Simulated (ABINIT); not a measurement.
# Input and output of a self-consistent single point for Ta3Ru (Fm-3m, 4 atoms in the cell) (ABINIT)

Computed with PBEsol, norm-conserving pseudopotentials (PseudoDojo nc-sr-04 PBEsol standard) (plane waves; ABINIT).

Input:

```
# Ta3Ru, PseudoDojo nc-sr-04 PBEsol standard
pp_dirpath "./"
pseudos "Ta.upf, Ru.upf"
acell 4.5936697065 4.5936697065 4.5936697065 Angstrom
rprim
        -0.0000000000    0.7071067812    0.7071067812
         0.7071067812   -0.0000000000    0.7071067812
         0.7071067812    0.7071067812   -0.0000000000
natom 4
ntypat 2
znucl 73 44
typat 1 1 1 2
xred
         0.2500000000    0.2500000000    0.2500000000
         0.7500000000    0.7500000000    0.7500000000
         0.5000000000    0.5000000000    0.5000000000
         0.0000000000    0.0000000000    0.0000000000
ecut 42 Ha
ixc -116133
occopt 3
tsmear 0.05 eV
nband 36
kptopt 1
ngkpt 9 9 9
nshiftk 1
shiftk 0 0 0
nstep 80
tolvrs 1.0e-12
prtwf 0
prtden 0
enunit 2
```

Output (repeated stretches shortened):

```
 Symmetries : space group Fm -3 m (#225); Bravais cF (face-center cubic)

 -outvars: echo values of preprocessed input variables --------
            acell      8.6807776902E+00  8.6807776902E+00  8.6807776902E+00 Bohr
             ecut      4.20000000E+01 Hartree
           enunit           2
              ixc     -116133
         kptrlatt        9    0    0      0    9    0      0    0    9
          kptrlen      7.81269992E+01
            natom           4
            nband          36
            ngfft          54      54      54
             nkpt          35
            nstep          80
             nsym          48
           ntypat           2
           occopt           3
            rprim     -0.0000000000E+00  7.0710678120E-01  7.0710678120E-01
                       7.0710678120E-01 -0.0000000000E+00  7.0710678120E-01
                       7.0710678120E-01  7.0710678120E-01 -0.0000000000E+00
          spgroup         225
           tolvrs      1.00000000E-12
           tsmear      1.83746627E-03 Hartree
            typat      1  1  1  2
             xred      2.5000000000E-01  2.5000000000E-01  2.5000000000E-01
                       7.5000000000E-01  7.5000000000E-01  7.5000000000E-01
                       5.0000000000E-01  5.0000000000E-01  5.0000000000E-01
                       0.0000000000E+00  0.0000000000E+00  0.0000000000E+00
            znucl       73.00000   44.00000

== DATASET  1 ==================================================================

 Real(R)+Recip(G) space primitive vectors, cartesian coordinates (Bohr,Bohr^-1):
 R(1)=  0.0000000  6.1382368  6.1382368  G(1)= -0.0814566  0.0814566  0.0814566
 R(2)=  6.1382368  0.0000000  6.1382368  G(2)=  0.0814566 -0.0814566  0.0814566
 R(3)=  6.1382368  6.1382368  0.0000000  G(3)=  0.0814566  0.0814566 -0.0814566
 Unit cell volume ucvol=  4.6255236E+02 bohr^3
 Angles (23,13,12)=  6.00000000E+01  6.00000000E+01  6.00000000E+01 degrees

 getcut: wavevector=  0.0000  0.0000  0.0000  ngfft=  54  54  54
         ecut(hartree)=     42.000   => boxcut(ratio)=   2.13302

12 -116133 3 -1 1432                          pspcod,pspxc,lmax,lloc,mmax
     nproj     2     2     2     2

12 -116133 2 -1 1584                          pspcod,pspxc,lmax,lloc,mmax
     nproj     2     2     2     0

   4.69520215E+03                                ecore*ucvol(ha*bohr**3)

_setup2: Arith. and geom. avg. npw (full set) are    6012.742    6012.728

--- !BeginCycle
solver: {iscf: 7, nstep: 80, nline: 4, wfoptalg: 0, }
tolerances: {tolvrs: 1.00E-12, }
...

     iter   Etot(hartree)      deltaE(h)  residm     vres2
 ETOT  1  -295.38462875680    -2.954E+02 1.550E-01 6.658E+03
 ETOT  2  -292.13200019062     3.253E+00 3.188E-02 4.256E+04
 ETOT  3  -296.05199843186    -3.920E+00 1.378E-02 2.341E+03
 ETOT  4  -296.28107724791    -2.291E-01 1.009E-02 1.711E+02
 ETOT  5  -296.29521120516    -1.413E-02 2.305E-03 1.899E+01
 ETOT  6  -296.29749078746    -2.280E-03 5.982E-03 3.218E-01
   [... 3 lines left out ...]
 ETOT 10  -296.29752517494    -1.887E-08 1.249E-03 9.375E-06
 ETOT 11  -296.29752517593    -9.925E-10 2.940E-04 2.408E-09
 ETOT 12  -296.29752517593     2.274E-13 3.618E-04 1.159E-10
 ETOT 13  -296.29752517593    -5.002E-12 2.207E-04 1.129E-11
 ETOT 14  -296.29752517591     1.921E-11 1.818E-04 1.085E-13

 At SCF step   14       vres2   =  1.09E-13 < tolvrs=  1.00E-12 =>converged.

 Cartesian components of stress tensor (hartree/bohr^3)
  sigma(1 1)=  3.52585328E-04  sigma(3 2)=  0.00000000E+00
  sigma(2 2)=  3.52585328E-04  sigma(3 1)=  0.00000000E+00
  sigma(3 3)=  3.52585328E-04  sigma(2 1)=  0.00000000E+00

 ----iterations are completed or convergence reached----

 reduced coordinates (array xred) for    4 atoms
       0.250000000000      0.250000000000      0.250000000000
       0.750000000000      0.750000000000      0.750000000000
       0.500000000000      0.500000000000      0.500000000000
       0.000000000000      0.000000000000      0.000000000000
 cartesian forces (eV/Angstrom) at end:
    1     -0.00000000000000     0.00000000000000     0.00000000000000
    2     -0.00000000000000     0.00000000000000    -0.00000000000000
    3      0.00000000000000    -0.00000000000000    -0.00000000000000
    4      0.00000000000000    -0.00000000000000    -0.00000000000000
 frms,max,avg= 1.0475321E-28 1.9385085E-28   0.000E+00  0.000E+00  0.000E+00 e/A
 length scales=  8.680777690218  8.680777690218  8.680777690218 bohr
              =  4.593669706500  4.593669706500  4.593669706500 angstroms
 Fermi (or HOMO) energy (hartree) =   0.52019   Average Vxc (hartree)=  -0.49495
 Eigenvalues (hartree) for nkpt=  35  k points:
 kpt#   1, nband= 36, wtk=  0.00137, kpt=  0.0000  0.0000  0.0000 (reduced coord)
  -2.14951   -1.96288   -1.96146   -1.93769   -1.04709   -1.04709   -1.04709   -0.73452
  -0.73452   -0.73452   -0.73314   -0.73314   -0.73314   -0.70308   -0.70308   -0.70308
   0.22476    0.35274    0.35274    0.42477    0.42477    0.42477    0.45623    0.45623
   0.45623    0.51628    0.51628    0.51628    0.55631    0.55631    0.68506    0.68507
   0.70028    0.70063    0.71474    0.71474
      occupation numbers for kpt#   1
   2.00000    2.00000    2.00000    2.00000    2.00000    2.00000    2.00000    2.00000
   2.00000    2.00000    2.00000    2.00000    2.00000    2.00000    2.00000    2.00000
   2.00000    2.00000    2.00000    2.00000    2.00000    2.00000    2.00000    2.00000
   2.00000    1.78710    1.78710    1.78710    0.00000    0.00000    0.00000    0.00000
   0.00000    0.00000    0.00000    0.00000
 prteigrs : prtvol=0 or 1, do not print more k-points.

 Fermi (or HOMO) energy (eV) =  14.15511   Average Vxc (eV)= -13.46814
 Eigenvalues (   eV  ) for nkpt=  35  k points:
 kpt#   1, nband= 36, wtk=  0.00137, kpt=  0.0000  0.0000  0.0000 (reduced coord)
 -58.49126  -53.41279  -53.37397  -52.72731  -28.49287  -28.49287  -28.49287  -19.98737
 -19.98737  -19.98737  -19.94986  -19.94986  -19.94986  -19.13177  -19.13177  -19.13177
   6.11595    9.59865    9.59865   11.55862   11.55862   11.55862   12.41473   12.41473
  12.41473   14.04874   14.04874   14.04874   15.13799   15.13799   18.64133   18.64171
  19.05567   19.06524   19.44900   19.44900
 prteigrs : prtvol=0 or 1, do not print more k-points.

--- !EnergyTerms
comment             : Components of total free energy in Hartree
kinetic             :  8.38065707603664E+01
hartree             :  3.91822539497291E+01
xc                  : -6.10300797495869E+01
Ewald energy        : -2.25196094861894E+02
psp_core            :  1.01506391724642E+01
local_psp           : -1.64491592704490E+02
non_local_psp       :  2.12814854878097E+01
internal            : -2.96296817945602E+02
'-kT*entropy'       : -7.07230311992958E-04
total_energy        : -2.96297525175914E+02
total_energy_eV     : -8.06266569432980E+03
band_energy         : -2.55445732692602E+01
...

-Cartesian components of stress tensor (GPa)         [Pressure= -1.0373E+01 GPa]
- sigma(1 1)=  1.03734167E+01  sigma(3 2)=  0.00000000E+00
- sigma(2 2)=  1.03734167E+01  sigma(3 1)=  0.00000000E+00
- sigma(3 3)=  1.03734167E+01  sigma(2 1)=  0.00000000E+00

 Calculation completed.
```

The run converged in 14 iterations.

The starting cell comes from a database of computed structures (which also holds hypothetical and non-ambient phases and stackings), without a prior relaxation at this level. Its lattice was rescaled by a random factor within 2.5 % of one. Spin polarisation is off. With a pressure of about -10 GPa the cell is away from its equilibrium volume at this level.

Cost on one core of a shared machine: roughly 6 min.
